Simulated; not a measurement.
# Step by step: energy of one form of B2CO over another

Subject: the energy of one form of B2CO over another. The value is E(A) − E(B), in meV per atom.

A: B2CO (chalcopyrite, I-42d), 8 atoms in the cell; this is a structure built by hand that this text hasn't matched to a measured one.
```yaml
crystal:
  lattice:
    - [3.72477, 0.00000, 0.00000]
    - [0.00000, 3.72477, 0.00000]
    - [-1.86238, -1.86238, 3.75109]
  atoms:
    - { symbol: C, position: [0.00000, 0.00000, 0.00000] }
    - { symbol: C, position: [0.25000, 0.75000, 0.50000] }
    - { symbol: O, position: [0.50000, 0.50000, 0.00000] }
    - { symbol: O, position: [0.75000, 0.25000, 0.50000] }
    - { symbol: B, position: [0.35371, 0.37500, 0.25000] }
    - { symbol: B, position: [0.89629, 0.87500, 0.25000] }
    - { symbol: B, position: [0.12500, 0.64629, 0.75000] }
    - { symbol: B, position: [0.62500, 0.10371, 0.75000] }
```

B: B2CO (P-4m2), 4 atoms in the cell; this is a structure built by hand that this text hasn't matched to a measured one.
```
B2CO
1.0
    2.66012     0.00000     0.00000
    0.00000     2.66012     0.00000
    0.00000     0.00000     3.68064
B C O
2 1 1
Direct
  0.00000   0.50000   0.22763
  0.50000   0.00000   0.77237
  0.00000   0.00000   0.00000
  0.50000   0.50000   0.50000
```

Setting: static, neutral cells (PAW) whose structures rest at the PBE level. The program runs with its default PAW set. Other levels take these structures. The lattices are those relaxed with PBE, so at other levels the solids can be strained, which adds to the spread. A dispersion term (D3(BJ), or D4 for r2SCAN) was computed beside these levels and is taken off wherever the name lacks it.

Total energies of the cells in eV, at zero smearing width. They compare only within one column; the weights balance every element.

```
cell                    atoms  weight       r2SCAN       PBEsol
----------------------  -----  ------  -----------  -----------
A: B2CO (chalcopyrite)      8      +1  -2269.12229  -2228.03631
B: B2CO (P-4m2)             4      −2  -1134.52317  -1113.97667
```

r2SCAN: (-2269.12229) − 2 × (-1134.52317) = -0.076 eV; dividing by 8 atoms gives -9 meV/atom.

PBEsol: (-2228.03631) − 2 × (-1113.97667) = -0.083 eV; dividing by 8 atoms gives -10 meV/atom.

What follows from the r2SCAN value: Against the thermal energy at 300 K, k_BT = 25.9 meV, the difference of 9.5 meV per atom is 0.37 k_BT. To turn the order at 1000 K, where k_BT = 86.2 meV, the higher one would need 0.11 k_B per atom more entropy.
